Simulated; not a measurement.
**As, element substitutions**

Consider As in the A7 type structure (space group R-3m, No. 166; a = 3.761 Å, c = 10.734 Å (hexagonal axes)).

Each row replaces one element on all its sites; cell and atoms are relaxed.

Calculations: r2SCAN+rVV10, PAW, 500 eV (without spin-orbit coupling).

```tsv
change	space group	shortest interatomic distance	density
base	R-3m (No. 166)	4.757 bohr	5.68 g/cm³
As → Si	Pm-3m (No. 221)	4.769 bohr	2.90 g/cm³
As → Ni	(withheld)	4.631 bohr	9.36 g/cm³
As → Rh	Pm-3m (No. 221)	4.730 bohr	10.90 g/cm³
As → Ga	R-3m (No. 166)	(withheld)	6.37 g/cm³
```

Q: Some entries are withheld; estimate them.

A: 
- As → Ni, space group: Fm-3m (No. 225)
- As → Ga, shortest interatomic distance: 5.077 bohr

Only Ni was run spin-polarised, from a ferromagnetic start; the others were run without spin polarisation. Swap products start from the parent's structure and symmetry; stability was not tested. Simple cubic Si and Rh and this one-atom rhombohedral cell of Ga are hypothetical forms, not the elements' stable phases.
